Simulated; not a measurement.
A structure of Ag-slab on WS2 (a run towards one local minimum of the spacing) (WS2 trigonal-prismatic (1H); layers strained to one cell) off equilibrium:

```xyz
25
Lattice="5.4722 0.0000 0.0000 -2.7361 4.7390 0.0000 0.0000 0.0000 31.0890" Properties=species:S:1:pos:R:3 pbc="T T T"
S     -0.9120     4.7390     9.0000
S      1.8241     3.1594     9.0000
S     -0.9120     1.5797     9.0000
W      0.9120     1.5797    10.5700
W      0.9120     4.7390    10.5700
W     -1.8241     3.1594    10.5700
S     -0.9120     4.7390    12.1400
S      1.8241     3.1594    12.1400
S     -0.9120     1.5797    12.1400
Ag     0.0000     0.0000    15.0400
Ag    -1.3680     2.3695    15.0400
Ag     2.7361     0.0000    15.0400
Ag     1.3680     2.3695    15.0400
Ag     2.7361     3.1594    17.3898
Ag     4.1041     0.7898    17.3898
Ag     0.0000     3.1594    17.3898
Ag     1.3680     0.7898    17.3898
Ag     1.3680     3.9492    19.7396
Ag     2.7361     1.5797    19.7396
Ag    -1.3680     3.9492    19.7396
Ag     0.0000     1.5797    19.7396
Ag     0.0000     0.0000    22.0894
Ag    -1.3680     2.3695    22.0894
Ag     2.7361     0.0000    22.0894
Ag     1.3680     2.3695    22.0894
```

Level of theory: PBE+D3(BJ) (plane waves to 420 eV, PAW). No spin–orbit coupling. Its k-point mesh 9×9×1, Fermi–Dirac width 0.05 eV. A dipole correction is on.

Question: What forces act on the atoms (eV/Å, in the order given)?

Answer: 
| atom | Fx | Fy | Fz |
|---|---|---|---|
| S1 | 0.004 | 0.000 | -0.139 |
| S2 | -0.002 | -0.003 | -0.139 |
| S3 | -0.002 | 0.004 | -0.139 |
| W4 | 0.000 | 0.001 | 0.013 |
| W5 | -0.001 | 0.000 | 0.013 |
| W6 | 0.001 | 0.000 | 0.013 |
| S7 | 0.029 | 0.000 | 0.264 |
| S8 | -0.015 | -0.025 | 0.264 |
| S9 | -0.014 | 0.025 | 0.264 |
| Ag10 | 0.000 | 0.000 | -0.448 |
| Ag11 | 0.038 | -0.064 | -0.518 |
| Ag12 | -0.075 | -0.001 | -0.518 |
| Ag13 | 0.037 | 0.065 | -0.518 |
| Ag14 | 0.000 | -0.004 | 0.050 |
| Ag15 | -0.004 | 0.002 | 0.050 |
| Ag16 | 0.000 | 0.000 | 0.045 |
| Ag17 | 0.004 | 0.003 | 0.050 |
| Ag18 | 0.000 | -0.003 | -0.120 |
| Ag19 | 0.000 | 0.000 | -0.114 |
| Ag20 | 0.003 | 0.002 | -0.120 |
| Ag21 | -0.003 | 0.002 | -0.120 |
| Ag22 | 0.000 | 0.000 | 0.470 |
| Ag23 | 0.000 | -0.001 | 0.466 |
| Ag24 | -0.001 | 0.000 | 0.466 |
| Ag25 | 0.001 | 0.000 | 0.466 |
